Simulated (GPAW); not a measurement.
GPAW run on SnS₂ (P-3m1, 3 atoms in the cell): self-consistent single point.

Method: PBE, GPAW PAW datasets PBE (gpaw-data 1.0.1) (plane waves; GPAW).

```
SnS2
1.0
    3.70958     0.00000     0.00000
   -1.85479     3.21259     0.00000
    0.00000     0.00000     6.28863
Sn S
1 2
Cartesian
  0.00000   0.00000   0.00000
  0.00000   2.14173   1.47563
  1.85479   1.07086   4.81300
```

Reference input (self-consistent single point, DFT PBE, plane waves, GPAW PAW datasets PBE (gpaw-data 1.0.1)): mode = pw; ecut = 600 eV; xc = PBE; kpts = 5 5 3; mesh shift (steps) = 0 0 0; occupations.name = fermi-dirac; occupations.width = 0 eV; nbands = -4; convergence.forces = 0.001 eV/Å; convergence.bands = -2; symmetry.symmorphic = false; symmetry.tolerance = 0.0005. This run's input differs from it in these lines:

```diff
@@ -15,3 +15,3 @@
             xc='PBE',
-            kpts=(5, 5, 3),
+            kpts={'size': (14, 14, 7), 'gamma': True},
             occupations=FermiDirac(0.0),
```

Output, abridged:

```
     iter     time        total  log10-change:
                         energy   eigst   dens  force
iter:   1 --:--:--   -13.830120   +0.50
iter:   2 --:--:--   -13.765934   -0.49  -1.13
iter:   3 --:--:--   -13.470922   -1.15  -1.17
iter:   4 --:--:--   -13.451559   -1.33  -1.37
iter:   5 --:--:--   -13.494471   -1.47  -1.59
iter:   6 --:--:--   -13.451210   -2.56  -1.74
iter:   7 --:--:--   -13.418692   -1.80  -1.89
iter:   8 --:--:--   -13.415963   -3.44  -2.46
iter:   9 --:--:--   -13.416157c  -3.92  -3.01
iter:  10 --:--:--   -13.416069c  -3.85  -2.87
iter:  11 --:--:--   -13.415948c  -4.27  -3.09
   [... lines left out ...]
iter:  13 --:--:--   -13.415945c  -5.33  -3.77
iter:  14 --:--:--   -13.415944c  -5.71  -3.96
iter:  15 --:--:--   -13.415944c  -5.92  -4.03c
iter:  16 --:--:--   -13.415945c  -5.86  -4.08c
iter:  17 --:--:--   -13.415943c  -6.04  -3.99
iter:  18 --:--:--   -13.415943c  -6.46  -4.61c
iter:  19 --:--:--   -13.415943c  -6.84  -4.57c
iter:  20 --:--:--   -13.415943c  -7.10  -4.81c
iter:  21 --:--:--   -13.415943c  -7.46c -4.90c
iter:  22 --:--:--   -13.415943c  -7.46c -4.95c -2.31
iter:  23 --:--:--   -13.415943c  -7.47c -4.86c -2.24
iter:  24 --:--:--   -13.415943c  -7.95c -5.29c -2.97
iter:  25 --:--:--   -13.415943c  -8.21c -5.41c -3.68c
Converged after 25 iterations.

Dipole moment: (0.000000, -0.000000, 0.000000) |e|*Ang

Energy contributions relative to reference atoms: (reference = -189725.933102)

Kinetic:        +17.588716
Potential:      -16.721997
External:        +0.000000
XC:             -14.412104
Entropy (-ST):   +0.000000
Local:           +0.129441
SIC:             +0.000000
--------------------------
Free energy:    -13.415943
Extrapolated:   -13.415943

Showing only first 2 kpts
 Kpt  Band  Eigenvalues  Occupancy
  0    11      3.25943    2.00000
  0    12      3.37008    2.00000
  0    13      5.33483    0.00000
  0    14      7.16100    0.00000

  1    11      3.27185    2.00000
  1    12      3.27186    2.00000
  1    13      5.55729    0.00000
  1    14      7.16622    0.00000

Fermi level: 4.20501

Gap: 1.530 eV
Transition (v -> c):
   [... lines left out ...]
Direct gap: 1.825 eV
Transition at: (s=0, k=142, n=12, [0.50, 0.50, 0.29])
Energy (eV): -13.415943

Forces in eV/Ang:
  0 Sn    0.00000    0.00000    0.00000
  1 S     0.00000   -0.00000   -0.05812
  2 S    -0.00000    0.00000    0.05812

Stress tensor:
     0.002313     0.000000     0.000000
     0.000000     0.002313    -0.000000
     0.000000    -0.000000    -0.001031
Stress (GPa, Voigt): [ 0.3707  0.3707 -0.1652 -0.      0.      0.    ]
```

The run converged in 25 iterations. GPAW prints stress with tension positive. Against the reference run the free energy falls by 6.2 meV/atom, the pressure moves little (-0.12 to -0.19 GPa), the largest force goes from 0.077 to 0.058 eV/Å and the gap on the mesh goes from 1.637 to 1.530 eV.

The starting cell comes from a database of computed structures (which also holds hypothetical and non-ambient phases and stackings), without a prior relaxation at this level. Its lattice was rescaled by a random factor within 2.5 % of one.

Cost on one core of a shared machine: roughly 4 min.
